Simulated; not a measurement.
Base system: Ti in the hcp (Mg type) structure (space group P6_3/mmc, No. 194; relaxed with 0.1 eV smearing).

```
CELL_PARAMETERS angstrom
      2.93978     0.00000     0.00000
     -1.46989     2.54593     0.00000
      0.00000     0.00000     4.65400
ATOMIC_POSITIONS crystal
  Ti 0.33333 0.66667 0.75000
  Ti 0.66667 0.33333 0.25000
```

Cartesian axes are those of the cell as printed.

Computed with PBE, PAW, 420 eV (spin-orbit coupling left out).

The change: the cell is compressed by 1.14 % along y with no lateral relaxation; the atoms relax in the strained cell.

Predict the stress tensor and what it implies for the stiffness.

Stress of the strained cell less that of the base (GPa, compression positive):
```
    1.1     0.0     0.0
    0.0     1.9     0.0
    0.0     0.0     0.9
```

With tension positive, σ_ii/ε with ε = -0.0114 gives relaxed-ion elastic constants: C22 ≈ 170 GPa, C12 ≈ 97 GPa and C23 ≈ 76 GPa.

Each relaxation kept the symmetry of its starting cell; stability was not tested. No spin polarisation for Ti.
